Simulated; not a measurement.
**Unnamed-code run on Fe3Ge (I4mm, 4 atoms in the cell): self-consistent single point**

Level of theory: PBEsol, default PAW files made with PBE (plane waves; the unnamed code).

Input:

Unnamed-code input:
```yaml
crystal:
  lattice:
    - [0.000000, 2.866958, 2.866958]
    - [2.866958, 0.000000, 2.866958]
    - [2.866958, 2.866958, 0.000000]
  atoms:
    - { symbol: Fe, position: [0.508720, 0.508720, 0.491280], spin: 4.0 }
    - { symbol: Fe, position: [0.250000, 0.250000, 0.250000], spin: 4.0 }
    - { symbol: Fe, position: [0.750000, 0.750000, 0.750000], spin: 4.0 }
    - { symbol: Ge, position: [0.000000, 0.000000, 0.000000] }
basis:
  ecutwfc: 30.9 Ry
kpoints:
  mp_grid: { grid: [8, 8, 8] }
hamiltonian:
  xc: pbesol
  pseudopotentials: { kind: paw }
magnetization:
  spin_polarized: true
scf:
  occupations: { method: gaussian, width: 0.0073 Ry }
output:
  forces: true
  eigenvalues: true
  stress: true
```

Log, with long lists cut:

```
WARN dft: RAYON_NUM_THREADS=1 ignored (pool sized by the plan → 1); use --threads N
Pseudopotentials: kind: paw
Pseudopotential: Fe, paw, valence charge 16
Pseudopotential: Ge, paw, valence charge 14
Crystal: 4 atoms, lattice volume = 47.130 Å³
Basis set: ecut = 420.4159175005146 eV, 941 PW (Γ), exchange–correlation on 60×60×60 points (8 copies of the dense FFT grid, shifted against one another)
Bands: 45, of which v1, the nominal top of the filled ones, is band 31 counted from 1 (30 counted from 0)
Symmetry: 8 space group operations
Space group: I4mm (ITA 107), of the structure as read, at distance tolerance 3.6e-5 Å
Magnetic group: BNS 107.227 (UNI 887), of the structure as read, at distance tolerance 3.6e-5 Å
k-points: 59 of 512 (time reversal used)
PAW frozen core: Fe, regenerated for the run's functional, and the local potential with it
PAW frozen core: Ge, regenerated for the run's functional, and the local potential with it
Initial density: superposition of atomic densities (chi_scale 0.1, normalization cell)
Starting moments: Σ|m| = 12 μB on 3 of 4 sites
Initial wavefunctions: pseudopotential atomic-orbital guess
Eigensolver: davidson
Functional: x = pbesol(κ = 0.804, μ = 0.12345679012345678), c = pbesol(β = 0.046)
SCF iter   1: F=—  HF=-17600.502918 eV  |F-HF|=—  |Δ(HF+E_count)|=         —  Δρ=1.95e-1 (↑1.95e-1 ↓1.12e-1)  dr2=3.11e0  dr2_m=9.78e0  M=6.465 μB ∫|m|=6.735 μB  β_m=0.30  ethr=3.10e-3  ⟨swp⟩=6.3  Hψ=18489  notcnv=0  defer=29
Mixer restart at iter 1: flushing history
all-band conjugate gradients solve this SCF's bands
preconditioner: auto → Kerker (q_TF=auto, 2.856 Å⁻¹)
spin=Collinear: Kerker preconditioning applied to the charge; magnetization (m = ρ↑ − ρ↓) channel mixes plain (no charge-response kernel on spin).
SCF iter   2: F=—  HF=-17598.910196 eV  |F-HF|=—  |Δ(HF+E_count)|=    1.59e0  Δρ=1.06e-1 (↑1.06e-1 ↓8.98e-2)  dr2=4.46e-1  dr2_m=4.06e0  M=6.595 μB ∫|m|=6.908 μB  β_m=0.52  ethr=3.10e-3  ⟨swp⟩=2.7  Hψ=8482  notcnv=0  defer=529
SCF iter   3: F=—  HF=-17600.426334 eV  |F-HF|=—  |Δ(HF+E_count)|=    1.52e0  Δρ=4.57e-2 (↑4.57e-2 ↓3.81e-2)  dr2=1.46e-1  dr2_m=7.26e-1  M=6.151 μB ∫|m|=6.522 μB  β_m=0.62  ethr=7.19e-4  ⟨swp⟩=3.4  Hψ=10248  notcnv=0  defer=529
SCF iter   4: F=—  HF=-17600.624624 eV  |F-HF|=—  |Δ(HF+E_count)|=         —  Δρ=1.77e-2 (↑8.42e-3 ↓1.77e-2)  dr2=1.56e-1  dr2_m=5.53e-2  M=5.799 μB ∫|m|=6.219 μB  β_m=0.62  ethr=2.36e-4  ⟨swp⟩=2.3  Hψ=8594  notcnv=0  defer=551
Mixer restart at iter 4: flushing history
SCF iter   5: F=—  HF=-17600.595589 eV  |F-HF|=—  |Δ(HF+E_count)|=   2.90e-2  Δρ=1.44e-2 (↑1.44e-2 ↓1.16e-2)  dr2=2.05e-2  dr2_m=6.69e-2  M=5.640 μB ∫|m|=6.049 μB  β_m=0.81  ethr=2.36e-4  ⟨swp⟩=2.0  Hψ=7229  notcnv=0  defer=551
SCF iter   6: F=—  HF=-17600.584205 eV  |F-HF|=—  |Δ(HF+E_count)|=   1.14e-2  Δρ=7.58e-3 (↑3.73e-3 ↓7.58e-3)  dr2=1.43e-2  dr2_m=1.30e-2  M=5.591 μB ∫|m|=5.995 μB  β_m=0.91  ethr=3.31e-5  ⟨swp⟩=2.0  Hψ=10247  notcnv=0  defer=551
SCF iter   7: F=—  HF=-17600.589839 eV  |F-HF|=—  |Δ(HF+E_count)|=   5.63e-3  Δρ=9.73e-3 (↑9.73e-3 ↓1.37e-3)  dr2=3.24e-2  dr2_m=1.03e-2  M=5.403 μB ∫|m|=5.794 μB  β_m=0.91  ethr=2.30e-5  ⟨swp⟩=2.0  Hψ=9664  notcnv=0  defer=551
SCF iter   8: F=—  HF=-17600.583957 eV  |F-HF|=—  |Δ(HF+E_count)|=   5.88e-3  Δρ=2.35e-3 (↑2.35e-3 ↓1.21e-3)  dr2=3.85e-3  dr2_m=3.94e-4  M=5.416 μB ∫|m|=5.808 μB  β_m=0.73  ethr=2.30e-5  ⟨swp⟩=2.1  Hψ=9465  notcnv=0  defer=548
SCF iter   9: F=—  HF=-17600.582597 eV  |F-HF|=—  |Δ(HF+E_count)|=   1.36e-3  Δρ=8.16e-4 (↑8.16e-4 ↓6.39e-4)  dr2=5.05e-4  dr2_m=1.65e-5  M=5.428 μB ∫|m|=5.820 μB  β_m=0.87  ethr=6.21e-6  ⟨swp⟩=2.0  Hψ=9288  notcnv=0  defer=548
SCF iter  10: F=—  HF=-17600.582748 eV  |F-HF|=—  |Δ(HF+E_count)|=   1.51e-4  Δρ=4.32e-4 (↑4.32e-4 ↓2.79e-4)  dr2=2.04e-5  dr2_m=5.11e-5  M=5.423 μB ∫|m|=5.814 μB  β_m=0.80  ethr=8.15e-7  ⟨swp⟩=2.1  Hψ=8428  notcnv=0  defer=548
SCF iter  11: F=—  HF=-17600.582731 eV  |F-HF|=—  |Δ(HF+E_count)|=   1.70e-5  Δρ=2.77e-4 (↑2.77e-4 ↓1.79e-4)  dr2=7.97e-6  dr2_m=2.11e-5  M=5.420 μB ∫|m|=5.811 μB  β_m=0.90  ethr=3.29e-8  ⟨swp⟩=2.0  Hψ=6610  notcnv=0  defer=548
SCF iter  12: F=—  HF=-17600.582728 eV  |F-HF|=—  |Δ(HF+E_count)|=   3.32e-6  Δρ=2.49e-5 (↑2.40e-5 ↓2.49e-5)  dr2=6.07e-7  dr2_m=2.10e-8  M=5.415 μB ∫|m|=5.807 μB  β_m=0.95  ethr=1.29e-8  ⟨swp⟩=2.3  Hψ=7721  notcnv=0  defer=548
SCF iter  13: F=—  HF=-17600.582728 eV  |F-HF|=—  |Δ(HF+E_count)|=   4.19e-7  Δρ=2.37e-5 (↑8.03e-6 ↓2.37e-5)  dr2=3.84e-7  dr2_m=3.13e-8  M=5.415 μB ∫|m|=5.806 μB  β_m=0.97  ethr=9.79e-10  ⟨swp⟩=2.0  Hψ=6301  notcnv=0  defer=548
SCF iter  14: F=—  HF=-17600.582728 eV  |F-HF|=—  |Δ(HF+E_count)|=   6.18e-8  Δρ=2.43e-6 (↑2.11e-6 ↓2.43e-6)  dr2=4.83e-10  dr2_m=1.97e-9  M=5.414 μB ∫|m|=5.805 μB  β_m=0.99  ethr=6.20e-10  ⟨swp⟩=1.7  Hψ=6294  notcnv=0  defer=548
SCF iter  15: F=-17600.582728 eV  HF=-17600.582728 eV  |F-HF|=4.94e-8  |Δ(HF+E_count)|=   3.59e-9  Δρ=6.92e-6 (↑3.42e-6 ↓6.92e-6)  dr2=5.12e-8  dr2_m=1.74e-9  M=5.414 μB ∫|m|=5.805 μB  ethr=1.00e-12  ⟨swp⟩=6.0  Hψ=21797  notcnv=0
SCF 1 converged in 15 iterations: F = -17600.582728 eV  dr2 = 5.12e-8
SCF converged after 15 iterations
Magnetization: 5.4138 μB (33.7069 up, 28.2931 down)
Absolute magnetization: 5.8057 μB (∫|ρ↑−ρ↓|, with the PAW one-centre terms)
Spin contamination: 0.0842 ħ² per cell (⟨S²⟩ above its minimum at these occupations)
Per-site moments (μB) at R_I (Å): [(2.557696668778673, 1.0124113922338238), (1.4936438453075915, 1.012411392233824), (1.493643845307591, 1.0124113922338238), (-0.050492602257995414, 1.0241791145779986)]
Free energy (F): -17600.582728 eV
Harris-Foulkes:  -17600.582728 eV  (|F-HF|=4.94e-8)
Internal energy: -17600.560175 eV  (E = F + TS)
E sigma→0 (E₀):  -17600.571452 eV
Entropy (-TS):   -0.022554 eV (-5.638 meV/atom)
Fermi energy:    18.244139 eV
--- Per-component energies (eV) ---
  E_band       = -667.611293
  E_kinetic    = 1171.238578
  E_local      = -8101.784074  (includes V_loc(G=0)·N_el)
  E_nonlocal   = 1083.216372
  E_hartree    = 3456.693808
  E_xc         = -428.047952
  E_vxc        = -521.433321  (∫ρ·V_xc dr)
  E_paw        = -5987.807418  (= ΣΔE_a)
  E_vpaw       = -1212.238769  (= ΣTr[D̂ρ^β])
  E_aug_tail   = 0.002571  (compensation charges beyond the density's cutoff)
  E_ewald      = -8795.527601
  E_core_change = 1.455541  (= ΣΔE_core)
  E_smearing   = -0.022554  (= −TS)
  E_closure    = -0.000000  (closes the sum)
  Σ components = -17600.582728   (vs F -17600.582728, Δ=0.00e0)
--- Forces (eV/Å), atoms counted from 1 ---
  atom   1  Fe    -0.00000000     0.00000000    -0.33242985
  atom   2  Fe     0.00000000     0.00000000     0.13482592
  atom   3  Fe     0.00000000    -0.00000000     0.13482592
  atom   4  Ge    -0.00000000     0.00000000     0.06276247
  max |Σ_I F_I| component: 1.55e-5 eV/Å
--- Stress (GPa, compression-positive) ---
      -10.153141       0.000000      -0.000000
        0.000000     -10.153141       0.000000
       -0.000000       0.000000     -10.185657
  P = ⅓ Tr σ = -10.1640 GPa (-101.640 kbar)
  The stress holds the Pulay correction. Without it, at fixed plane waves, as pw.x and ABINIT print it: P = -10.2465 GPa
--- Band table (eV; the first three rows and the last of 118) ---
  k-point 0 ↑: bands = ["-70.0738", "-68.9835", "-68.9709", "-36.2652", "-36.2652", "-36.2643", "-35.2170", "-35.2170", "-35.2170", "-35.1589", "-35.1583", "-35.1583", "-6.2900", "-6.2899", "-6.2899", "-6.2643", "-6.2642", "6.2270", "13.8853", [...]
  k-point 1 ↑: bands = ["-70.0736", "-68.9831", "-68.9714", "-36.2658", "-36.2657", "-36.2643", "-35.2151", "-35.2147", "-35.2128", "-35.1629", "-35.1605", "-35.1602", "-6.2902", "-6.2896", "-6.2895", "-6.2639", "-6.2639", "6.4261", "13.6375", [...]
  k-point 2 ↑: bands = ["-70.0731", "-68.9820", "-68.9730", "-36.2671", "-36.2670", "-36.2644", "-35.2086", "-35.2082", "-35.2038", "-35.1733", "-35.1658", "-35.1654", "-6.2910", "-6.2889", "-6.2888", "-6.2630", "-6.2629", "6.9891", "12.8763", [...]
  k-point 58 ↓: bands = ["-67.2502", "-67.2448", "-67.0934", "-33.6209", "-33.6209", "-33.5465", "-33.4712", "-33.4712", "-33.4666", "-33.3498", "-33.2660", "-33.2660", "-6.3074", "-6.2959", "-6.2959", "-6.2821", "-6.2749", "8.7266", "11.9170", [...]
```

The run converged in 15 iterations.

The starting cell comes from a database of computed structures (which also holds hypothetical and non-ambient phases and stackings), without a prior relaxation at this level. Its lattice was rescaled by up to half a per cent. One atom was moved a little off its site on purpose. The magnetic order is the one reached from the typed start; others were not searched systematically. With a pressure of about -10 GPa the cell is away from its equilibrium volume at this level. The unnamed code's pressure includes its estimate of the finite-basis (Pulay) stress.

Cost on one core of a shared machine: roughly 40 s.
